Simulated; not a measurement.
System: Co₄N (Pm-3m, No. 221; start mp-1206425). Method: PBEsol (plane waves, PAW).

Run with plane-wave cutoff 520 eV, 16×16×16 k mesh, Fermi–Dirac smearing 0.05 eV, spin-polarised start, scalar-relativistic PAW data made under PBE.

Cell (relaxed with PBEsol):

```xyz
5
Lattice="3.6703 0.0000 0.0000 0.0000 3.6703 0.0000 0.0000 0.0000 3.6703" Properties=species:S:1:pos:R:3 pbc="T T T"
Co     1.8351     0.0000     0.0000
Co     0.0000     1.8351     0.0000
Co     0.0000     0.0000     1.8351
Co     1.8351     1.8351     1.8351
N      0.0000     0.0000     0.0000
```

Problem. Give the computed magnetic moment (largest site, within a sphere).

Solution. 
* **magnetic moment (largest site, within a sphere)**: 1.93 μB

The run finds no gap.

Note: the magnetic order was assumed, not searched for or taken from measurement.

Moments are spin moments.

Cost on a shared machine: around 80 core-seconds (rough).

A start named mp-… is a Materials Project structure, which can be a computed phase never made.
